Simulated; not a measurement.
Pressure series in LiBr

The reference is LiBr in the rock salt structure (space group Fm-3m, No. 225; a = 5.511 Å).

Cell and atoms are relaxed at each pressure.

Calculations: plane-wave PAW DFT at the PBE level (unnamed code 420 eV), without spin-orbit coupling.

```tsv
variant	lattice parameter a	band gap
base	5.511 Å	4.91 eV
pressure −2 GPa	5.688 Å	4.54 eV
pressure −1 GPa	5.589 Å	4.73 eV
pressure 1.8 GPa	5.400 Å	5.19 eV
pressure 4.2 GPa	5.287 Å	5.50 eV
pressure 9 GPa	5.126 Å	5.70 eV
pressure 18 GPa	4.927 Å	5.72 eV
pressure 30 GPa	4.753 Å	5.73 eV
pressure 45 GPa	4.603 Å	5.42 eV
pressure 60 GPa	4.490 Å	5.02 eV
```

Load acts through the strain it causes; cell and atoms are relaxed under it. Stability against distortions was not tested. No other phases were tried under pressure.
